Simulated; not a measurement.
Step by step: formation energy of the neutral 2 V_Li in LiNbO2 (P6₃/mmc)

Subject: the formation energy of the neutral 2 V_Li in LiNbO2 (P6₃/mmc). Reaction: 8 LiNbO2 (P6₃/mmc) → cell A + 2 Li (bcc).

A: a supercell of 32 sites of LiNbO2 (P6₃/mmc) with two empty Li sites amid 6 O; the closest two of these centres are 6.0 Å apart; the host is a cell whose start was taken from, or built on, an entry of a structure database, and that this text hasn't matched to a measured one; partly filled levels (a metallic host or states in the gap) with PBE; spin state with PBE: run without spin.

Setting: static, neutral cells (PAW) whose structures rest at the PBE level. The program runs with its default PAW set. Other levels take these structures. The lattices are those relaxed with PBE, so at other levels the solids can be strained, which adds to the spread. Larger cells are relaxed from a start prepared with the learned potential CHGNet till forces fall under 0.03 eV/Å, which some starts already meet. A dispersion term (D3(BJ), or D4 for r2SCAN) was computed beside these levels and is taken off wherever the name lacks it. The PAW files were made for PBE and serve at the other functionals too. Space groups of crystals are read within 0.01 Å. No Hubbard U is applied. The cell is small for its defects, so this is an ordered compound on the host's lattice rather than an isolated defect. The value holds for the reservoirs listed; other chemical potentials shift it.

Total energies of the cells in eV, at zero smearing width. They compare only within one column; the weights balance every element.

```csv
cell,atoms,weight,PBE,r2SCAN+D4
A: LiNbO2:2 V_Li,30,+1,-46757.96844,-46876.00291
Li (bcc),1,+2,-204.68678,-205.14019
LiNbO2 (P6₃/mmc),32,−1,-47171.73110,-47291.48786
```

PBE: (-46757.96844) + 2 × (-204.68678) − (-47171.73110) = 4.389 eV.

r2SCAN+D4: (-46876.00291) + 2 × (-205.14019) − (-47291.48786) = 5.205 eV.
